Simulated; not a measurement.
A structure of MoTe2 on AlN-ML (MoTe2 trigonal-prismatic (1H); AlN-ML a predicted or substrate-bound sheet, here free; layers strained to one cell) off equilibrium:

```
CELL_PARAMETERS angstrom
      6.24284     0.00000     0.00000
     -3.12142     5.40646     0.00000
      0.00000     0.00000    25.07000
ATOMIC_POSITIONS crystal
  Al 0.16667 0.33333 0.35899
  Al 0.16667 0.83333 0.35899
  Al 0.66667 0.33333 0.35899
  Al 0.66667 0.83333 0.35899
  N  0.33333 0.16667 0.35899
  N  0.33333 0.66667 0.35899
  N  0.83333 0.16667 0.35899
  N  0.83333 0.66667 0.35899
  Te 0.00000 0.33333 0.49661
  Te 0.33333 0.00000 0.49661
  Te 0.66667 0.66667 0.49661
  Mo 0.00000 0.00000 0.56881
  Mo 0.33333 0.66667 0.56881
  Mo 0.66667 0.33333 0.56881
  Te 0.00000 0.33333 0.64101
  Te 0.33333 0.00000 0.64101
  Te 0.66667 0.66667 0.64101
```

Calculation: PBE+D3(BJ) (plane waves to 420 eV, PAW). No spin–orbit coupling; the runs are not spin-polarised. Its k-point mesh 6×6×1, Fermi–Dirac width 0.01 eV. A dipole correction is on.

Question: What forces act on the atoms (eV/Å, in the order given)?

Answer: 
| atom | Fx | Fy | Fz |
|---|---|---|---|
| Al1 | -0.005 | 0.021 | 0.159 |
| Al2 | 0.021 | -0.007 | 0.159 |
| Al3 | 0.000 | 0.000 | 0.018 |
| Al4 | -0.016 | -0.015 | 0.159 |
| N5 | -0.036 | 0.089 | -0.125 |
| N6 | 0.000 | 0.000 | -0.070 |
| N7 | -0.059 | -0.075 | -0.125 |
| N8 | 0.095 | -0.013 | -0.125 |
| Te9 | 0.097 | 0.078 | 0.390 |
| Te10 | 0.019 | -0.123 | 0.390 |
| Te11 | -0.116 | 0.045 | 0.390 |
| Mo12 | 0.000 | 0.000 | -0.032 |
| Mo13 | 0.000 | 0.000 | 0.066 |
| Mo14 | 0.000 | 0.000 | -0.053 |
| Te15 | -0.003 | -0.001 | -0.401 |
| Te16 | 0.001 | 0.004 | -0.401 |
| Te17 | 0.003 | -0.003 | -0.401 |
